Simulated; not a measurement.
A periodic model of amorphous Al32O24N16:

```xyz
72
Lattice="9.1598 0.0000 0.0000 0.0000 9.1598 0.0000 0.0000 0.0000 9.1598" Properties=species:S:1:pos:R:3 pbc="T T T"
Al     0.6405     1.8915     5.6744
Al     8.4138     3.6669     7.5087
Al     1.2087     5.5829     6.0045
Al     3.8447     1.5223     5.5631
Al     7.7325     4.4146     5.1334
Al     7.0619     7.0341     1.0793
Al     7.9970     0.2129     2.6784
Al     1.1219     8.4668     5.9336
Al     2.0572     5.3707     1.3859
Al     2.7316     0.3669     8.1509
Al     0.3874     2.6033     2.6074
Al     0.3027     6.8601     3.5309
Al     4.8643     7.7392     5.9029
Al     1.4779     3.1199     8.7813
Al     6.3389     6.3662     3.6766
Al     2.7825     3.6827     3.8143
Al     5.7876     8.8680     8.5015
Al     0.9630     7.0090     8.7025
Al     5.0139     4.5728     1.5482
Al     8.7821     0.4928     8.6144
Al     4.4616     2.9124     8.3474
Al     5.1563     8.8642     2.8772
Al     6.0064     2.6905     3.4828
Al     7.0690     0.1419     5.5693
Al     7.6144     6.9540     7.1665
Al     3.0736     6.5096     3.5968
Al     3.7569     1.9339     1.8463
Al     6.7315     2.2160     0.6248
Al     4.6050     4.5656     5.6805
Al     1.7887     8.7629     1.7673
Al     4.3239     6.3887     8.3049
Al     8.1202     4.6071     1.3221
O      8.9419     0.3247     5.2529
O      1.7502     7.2898     4.7559
O      0.6455     0.7807     2.6016
O      0.0001     5.3777     4.5489
O      4.2662     3.0488     6.5721
O      7.9319     0.9755     0.9774
O      7.8947     3.2347     2.7307
O      1.0674     4.2329     7.3095
O      6.7322     7.3954     5.5495
O      4.6220     4.6206     8.9286
O      5.1798     0.3794     5.8291
O      8.6846     6.2575     0.4214
O      6.2499     6.8584     8.5345
O      3.4865     0.1905     2.1108
O      2.8084     4.9813     5.0714
O      5.9000     8.4964     1.2374
O      0.2070     2.0712     7.9988
O      2.4971     6.0679     8.9519
O      5.6865     1.6037     8.4887
O      4.5307     6.0645     6.5598
O      7.5349     3.6341     9.0723
O      7.6462     5.1285     6.7944
O      1.2249     2.8524     4.1817
O      8.2582     2.8620     5.8520
N      6.5779     0.8475     3.7036
N      3.9696     2.3013     3.8716
N      5.3842     2.7634     1.7020
N      1.2433     8.8074     9.1293
N      0.4635     7.0412     6.9441
N      4.0992     8.2579     7.8874
N      4.6779     7.3690     3.9394
N      6.0234     4.4575     4.4828
N      7.4717     8.9181     7.5378
N      6.5096     5.5252     1.9464
N      7.8870     7.5379     2.9027
N      1.6908     6.9661     2.3015
N      3.4219     4.8735     2.5056
N      2.9822     2.0920     9.1598
N      2.1990     0.8619     6.3055
N      0.8773     3.8808     1.2736
```

Calculation: PBE, scalar-relativistic without spin-orbit coupling (plane waves to 420 eV, PAW).

The cell was made by melting and quenching with the CHGNet potential and then relaxed with DFT. O and N atoms were pushed apart under 1.9 Å during the dynamics, to hinder bonds among them. The hot cell started wider than the set density and was brought back towards it in steps. It is the lowest in DFT energy of 2 quenches. It is a model cell: composition and starting density were chosen by hand, and all elements were melted together. No dispersion term was used. A short ab initio anneal came between quench and relaxation. Its density started from a set value of 3.14 and ended at 3.18 g/cm³. The simulated quench (nominally 88 K/ps over its main leg) is rapid and tends to freeze in more defects than a deposited or slowly cooled glass has. A cell of this size samples the disorder only roughly. The volume was free in the relaxation, at fixed shape. Stress components on the final sampling reach 2.2 GPa.

Cut-offs for bonds: Al-Al 2.66 Å, Al-O 2.42 Å, Al-N 2.32 Å, O-O 1.58 Å, O-N 1.64 Å, N-N 1.70 Å. Two cations that share two anions don't count as bonded, nor two that share one unless they lie closer than Al-Al 2.59 Å.

**Question.** Give the coordination numbers, mean bond lengths and angles.

**Answer.** 
```yaml
Mean coordination of Al by anions: 4.41 (19 with 4, 13 with 5)
Mean coordination of O: 3.21 (19 with 3, 5 with 4)
Mean coordination of N: 4.00 (16 with 4)
Mean Al-O bond: 1.879 Å (spread 0.107 Å, 77 counted)
Mean Al-N bond: 1.928 Å (spread 0.086 Å, 64 counted)
Bond angle at Al: mean 107.9°, spread 21.8°
Bond angle at O: mean 114.3°, spread 17.9°
Bond angle at N: mean 109.1°, spread 12.6°
```

**Question.** List the pairs of like atoms that count as bonded by the rules above.

**Answer.** There are none by these rules.
